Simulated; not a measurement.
Start of a relaxation of (SiC)1/(AlN)3 wurtzite (0001) superlattice on SiC (SiC held in this type, which need not be the stable form):

```yaml
crystal:
  lattice:
    - [3.09191, 0.00000, 0.00000]
    - [-1.54595, 2.67767, 0.00000]
    - [0.00000, 0.00000, 10.14103]
  atoms:
    - { symbol: Si, position: [0.33333, 0.66667, 0.00000] }
    - { symbol: C, position: [0.33333, 0.66667, 0.18814] }
    - { symbol: Al, position: [0.66667, 0.33333, 0.25016] }
    - { symbol: N, position: [0.66667, 0.33333, 0.43811] }
    - { symbol: Al, position: [0.33333, 0.66667, 0.50009] }
    - { symbol: N, position: [0.33333, 0.66667, 0.68805] }
    - { symbol: Al, position: [0.66667, 0.33333, 0.75003] }
    - { symbol: N, position: [0.66667, 0.33333, 0.93798] }
```

Method: PBE (plane waves to 420 eV, PAW). No spin–orbit coupling. Its k-point mesh 9×9×3, Fermi–Dirac width 0.01 eV.

Held fixed: cell quantities a, b, angles; free forces relaxed under 0.02 eV/Å.

**Question.** What does it relax into, and how much energy is released?

**Answer.** The energy falls by 0.622 eV, and the end has space group P3m1, which the start had and the run cannot lower.

```yaml
crystal:
  lattice:
    - [3.09191, 0.00000, 0.00000]
    - [-1.54595, 2.67767, 0.00000]
    - [0.00000, 0.00000, 10.14584]
  atoms:
    - { symbol: Si, position: [0.33333, 0.66667, 0.01259] }
    - { symbol: C, position: [0.33333, 0.66667, 0.18266] }
    - { symbol: Al, position: [0.66667, 0.33333, 0.24925] }
    - { symbol: N, position: [0.66667, 0.33333, 0.44288] }
    - { symbol: Al, position: [0.33333, 0.66667, 0.49609] }
    - { symbol: N, position: [0.33333, 0.66667, 0.68943] }
    - { symbol: Al, position: [0.66667, 0.33333, 0.74235] }
    - { symbol: N, position: [0.66667, 0.33333, 0.93732] }
```
